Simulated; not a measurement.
Bader charge (e) of the atoms of the slab's upper half, from the top down, for a constructed model of the (111) surface of fcc Ir, a pseudomorphic layer of Sn in the host's stacking (bottom of the slab: a bare face, its two planes held).

The numbers are results of PBE (plane waves to 420 eV, PAW), not measurements.

Slab: 7 atoms, 13.6 Å thick at the start with caps and adatoms (thin: gaps and levels are the slab's own); k 16x16x1, smearing 0.1 eV, dipole-corrected; 2 atoms held, the rest relaxed; held to the start's symmetry, so lower structures may exist; no spin, no spin-orbit, no U. In PBE it lies 0.02 eV a 1x1 cell over the lowest computed structure of the same composition (a pseudomorphic layer of Sn in the other hollow).

**Question.** The atoms and their depths (Å) are Sn7 0.00, Ir6 2.45, Ir5 4.68. Give the Bader charge (e) of each.

**Answer.** Sn7 0.27, Ir6 -0.29, Ir5 0.02.
